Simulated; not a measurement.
Start of a relaxation of fcc Pt (0 0 1) on tetragonal PbTiO3 (0 0 1) (film strained to the substrate, faces as cut), prepared with a machine-learned potential:

```
CELL_PARAMETERS angstrom
      3.83896     0.00000    -0.04674
      0.00000     3.83896    -0.06984
     -0.01510    -1.78235    29.24999
ATOMIC_POSITIONS crystal
  Pb 0.96079 0.01187 0.17032
  Ti 0.45148 0.46503 0.09823
  O  0.44510 0.42786 0.03988
  O  0.45528 0.97881 0.11850
  O  0.95461 0.47967 0.11846
  Pb 0.97837 0.11757 0.34286
  Ti 0.47150 0.57373 0.26975
  O  0.46555 0.53768 0.21069
  O  0.47378 0.08602 0.28962
  O  0.97360 0.58622 0.28962
  Pb 0.00328 0.22776 0.51339
  Ti 0.49271 0.68012 0.43927
  O  0.48425 0.64189 0.38002
  O  0.49817 0.19321 0.45768
  O  0.99626 0.69527 0.45768
  Pt 0.83944 0.62012 0.67232
  Pt 0.33819 0.12136 0.67228
  Pt 0.33153 0.57508 0.59734
  Pt 0.82602 0.07172 0.60200
  Pt 0.86061 0.71766 0.81903
  Pt 0.36065 0.21752 0.81861
  Pt 0.35029 0.66966 0.74558
  Pt 0.85020 0.16945 0.74526
  Pt 0.88336 0.81499 0.96170
  Pt 0.38087 0.31497 0.96801
  Pt 0.37149 0.76565 0.89222
  Pt 0.87075 0.26660 0.89224
```

The numbers are results of PBE (plane waves to 420 eV, PAW), not measurements. Scalar-relativistic, without spin–orbit coupling; the runs are not spin-polarised. Its k-point mesh 8×8×1, Fermi–Dirac width 0.05 eV.

Held fixed: cell quantities a, b, gamma; free forces relaxed under 0.04 eV/Å.

What does it relax into, and how much energy is released?

The energy falls by 0.462 eV, and the end has space group P1.

```
CELL_PARAMETERS angstrom
      3.83918     0.00073    -0.02282
     -0.00085     3.83612    -0.16335
      0.15976    -2.50400    28.67099
ATOMIC_POSITIONS crystal
  Pb 0.92121 0.01815 0.17183
  Ti 0.42085 0.44675 0.09805
  O  0.42067 0.38792 0.03756
  O  0.42147 0.96604 0.11823
  O  0.92134 0.46600 0.11824
  Pb 0.92171 0.18495 0.34301
  Ti 0.42156 0.61331 0.26918
  O  0.42154 0.55433 0.20881
  O  0.42142 0.13296 0.28912
  O  0.92156 0.63316 0.28915
  Pb 0.92094 0.36056 0.51748
  Ti 0.42142 0.78227 0.44042
  O  0.42140 0.72328 0.38004
  O  0.42107 0.30125 0.46015
  O  0.92112 0.80311 0.46200
  Pt 0.92076 0.53170 0.67356
  Pt 0.42079 0.02970 0.67141
  Pt 0.42080 0.45622 0.59653
  Pt 0.92087 0.96005 0.60200
  Pt 0.92073 0.67478 0.81872
  Pt 0.42072 0.17354 0.81747
  Pt 0.42075 0.60283 0.74551
  Pt 0.92075 0.10214 0.74475
  Pt 0.92065 0.81099 0.95861
  Pt 0.42065 0.32072 0.96868
  Pt 0.42066 0.74529 0.89096
  Pt 0.92069 0.24551 0.89110
```
